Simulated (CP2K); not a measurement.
A self-consistent single point of LiCrS₂ (P1, 4 atoms in the cell) with CP2K.

Method: LDA (Pade form), GPW, DZVP-MOLOPT-SR-GTH basis, GTH-PADE potentials (GTH_POTENTIALS) in CP2K.

```xyz
4
Lattice="3.4943 0.0000 0.0000 -1.7471 3.0262 0.0000 0.0000 0.0000 5.9714" Properties=species:S:1:pos:R:3 pbc="T T T"
Li    -0.0221     0.0329     2.9317
Cr    -0.0586    -0.0521    -0.0285
S      1.7816     1.0728     4.6951
S      0.0463     1.9726     1.3588
```
Moments meant for the start (each program seeds them in its own way; μB, in the order of the atoms Li Cr S S): 0.0 3.0 0.0 0.0.

Reference input (self-consistent single point, DFT PBEsol, GPW, DZVP-MOLOPT-SR-GTH basis, GTH-PBE potentials (GTH_POTENTIALS)): UKS = T; CUTOFF = 600 Ry; REL_CUTOFF = 50 Ry; SMEAR/METHOD = FERMI_DIRAC; ELECTRONIC_TEMPERATURE = 232.09 K; KPOINTS/SCHEME = MONKHORST-PACK 6 6 3; GAMMA_CENTERED = T; XC_FUNCTIONAL = PBE:PBESOL; Li/BASIS_SET = DZVP-MOLOPT-SR-GTH; Li/POTENTIAL = GTH-PBE-q3; Cr/BASIS_SET = DZVP-MOLOPT-SR-GTH; Cr/POTENTIAL = GTH-PBE-q14. This run's input differs from it in these lines:

```diff
@@ -45,6 +45,3 @@
     &XC
-      &XC_FUNCTIONAL
-        &PBE
-          PARAMETRIZATION PBESOL
-        &END PBE
+      &XC_FUNCTIONAL PADE
       &END XC_FUNCTIONAL
@@ -81,3 +78,3 @@
       BASIS_SET DZVP-MOLOPT-SR-GTH
-      POTENTIAL GTH-PBE-q3
+      POTENTIAL GTH-PADE-q3
     &END KIND
@@ -85,3 +82,3 @@
       BASIS_SET DZVP-MOLOPT-SR-GTH
-      POTENTIAL GTH-PBE-q14
+      POTENTIAL GTH-PADE-q14
       MAGNETIZATION 3
@@ -90,3 +87,3 @@
       BASIS_SET DZVP-MOLOPT-SR-GTH
-      POTENTIAL GTH-PBE-q6
+      POTENTIAL GTH-PADE-q6
     &END KIND
```

The program printed (abridged):

```
 SCF WAVEFUNCTION OPTIMIZATION

  Step     Update method      Time    Convergence         Total energy    Change
     1 NoMix/Diag. 0.20E+00      -     0.44850642      -114.9715849590 -1.15E+02
     2 Broy./Diag. 0.20E+00      -     0.19790122      -119.1599262794 -4.19E+00
     3 Broy./Diag. 0.20E+00      -     0.02000020      -114.9838246593  4.18E+00
     4 Broy./Diag. 0.20E+00      -     0.01191378      -114.7310517874  2.53E-01
     5 Broy./Diag. 0.20E+00      -     0.01086387      -114.9313494467 -2.00E-01
     6 Broy./Diag. 0.20E+00      -     0.00351372      -114.7493306052  1.82E-01
   [... 9 lines left out ...]
    16 Broy./Diag. 0.20E+00      -     0.00000081      -114.7813931205  1.62E-05
    17 Broy./Diag. 0.20E+00      -     0.00000021      -114.7814100073 -1.69E-05
    18 Broy./Diag. 0.20E+00      -     0.00000010      -114.7814132325 -3.23E-06
    19 Broy./Diag. 0.20E+00      -     0.00000004      -114.7814124014  8.31E-07
  *** SCF run converged in    19 steps ***

  Overlap energy of the core charge distribution:               0.00000000000036
  Self energy of the core charge distribution:               -204.14023778068938
  Core Hamiltonian energy:                                     51.54903497502207
  Hartree energy:                                              53.99309554426763
  Exchange-correlation energy:                                -16.18330513993946
  Electronic entropic energy:                                  -0.00000000002782
  Fermi energy:                                                 0.23410795938142

  Total energy:                                              -114.78141240136659
  Total energy (extrapolated to T->0):                       -114.78141240135268

   [... lines left out ...]

 STRESS| Analytical stress tensor [bar]
 STRESS|                        x                   y                   z
 STRESS|      x       -5.99311549012E+04  -8.60161233221E+02  -4.36619159382E+02
 STRESS|      y       -8.60161233221E+02  -3.99685243097E+04   2.09444513329E+04
 STRESS|      z       -4.36619159382E+02   2.09444513329E+04  -4.49301329333E+04
 STRESS| 1/3 Trace                                            -4.82766040481E+04
```

The run converged in 19 iterations. Against the reference run the pressure goes from -1.67 to -4.83 GPa, the largest force goes from 1.342 to 1.224 eV/Å, the gap on the mesh goes from 0.860 to 0.685 eV and the size of the net moment stays at 0.75 μB/atom.

The starting cell comes from a database of computed structures (which also holds hypothetical and non-ambient phases and stackings), without a prior relaxation at this level. Its atoms were displaced at random from the sites of space group no. 164. With one magnetic atom in the cell only a parallel order is possible. Values carry the incompleteness of an atom-centred basis. With a pressure of about -5 GPa the cell is away from its equilibrium volume at this level. Forces in this geometry exceed 1 eV/Å.

Cost on one core of a shared machine: roughly 90 s.
